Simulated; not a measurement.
Start from MoS₂ in the 2H-MoS2 type structure (space group P6_3/mmc, No. 194; a = 3.173 Å, c = 12.437 Å; layered, stacked along the Cartesian z axis).

Now apply this change: the layers are restacked (one layer a cell, next layer not shifted, start P-6m2; a/√3 is a third of the long diagonal of a hexagonal layer's cell, and shifts in brackets are in units of the in-plane vectors) and relaxed.

Levels (PAW, earlier PAW set): r2SCAN+rVV10 (500 eV, without spin-orbit coupling); HSE06 (420 eV, spin-orbit coupling left out).

The geometry is relaxed with r2SCAN+rVV10.

- r2SCAN+rVV10 band gap = 1.34 eV

Question: How does going to HSE06 change the band gap?

Answer: The band gap rises by 0.42 eV, from 1.34 eV to 1.76 eV.

Single points use the geometry relaxed with r2SCAN+rVV10. HSE06 was sampled on its mesh, a few special points and the semilocal edge points, so its gap is an upper bound. Whether these cells are dynamically stable was not tested.
